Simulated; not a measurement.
# By hand: energy of one form of Si over another

Consider the energy of one form of Si over another. The value is E(A) − E(B), in meV per atom.

A: Si (Ia-3), 8 atoms in the cell; this is a cell whose start was taken from, or built on, an entry of a structure database, and that this text hasn't matched to a measured one.
```yaml
crystal:
  lattice:
    - [-3.32896, 3.32896, 3.32896]
    - [3.32896, -3.32896, 3.32896]
    - [3.32896, 3.32896, -3.32896]
  atoms:
    - { symbol: Si, position: [0.20300, 0.20300, 0.20300] }
    - { symbol: Si, position: [0.79700, 0.79700, 0.79700] }
    - { symbol: Si, position: [0.00000, 0.29700, 0.50000] }
    - { symbol: Si, position: [0.00000, 0.70300, 0.50000] }
    - { symbol: Si, position: [0.29700, 0.50000, 0.00000] }
    - { symbol: Si, position: [0.70300, 0.50000, 0.00000] }
    - { symbol: Si, position: [0.50000, 0.00000, 0.29700] }
    - { symbol: Si, position: [0.50000, 0.00000, 0.70300] }
```

B: Si (diamond, Fd-3m), 2 atoms in the cell. Conventional cell: a = b = c = 5.4700 Å, α = β = γ = 90.00°.

The program with PAW potentials; structures come from PBE relaxations, nuclei static, no net charge. The program runs with its default PAW set. Other levels take these structures. The lattices are those relaxed with PBE, so at other levels the solids can be strained, which adds to the spread. A D4 dispersion term was computed beside r2SCAN and is taken off here; LDA was run without one. No phonons were computed, so the higher form may be unstable once its symmetry is let go.

Total energies of the cells in eV, at zero smearing width. They compare only within one column; the weights balance every element.

```tsv
cell	atoms	weight	r2SCAN	LDA
A: Si (Ia-3)	8	+1	-5111.03419	-4868.14440
B: Si (diamond)	2	−4	-1278.13039	-1217.27963
```

r2SCAN: (-5111.03419) − 4 × (-1278.13039) = 1.487 eV; dividing by 8 atoms gives 186 meV/atom.

LDA: (-4868.14440) − 4 × (-1217.27963) = 0.974 eV; dividing by 8 atoms gives 122 meV/atom.

What follows from the r2SCAN value: Against the thermal energy at 300 K, k_BT = 25.9 meV, the difference of 185.9 meV per atom is 7.2 k_BT. To turn the order at 1000 K, where k_BT = 86.2 meV, the higher one would need 2.2 k_B per atom more entropy.
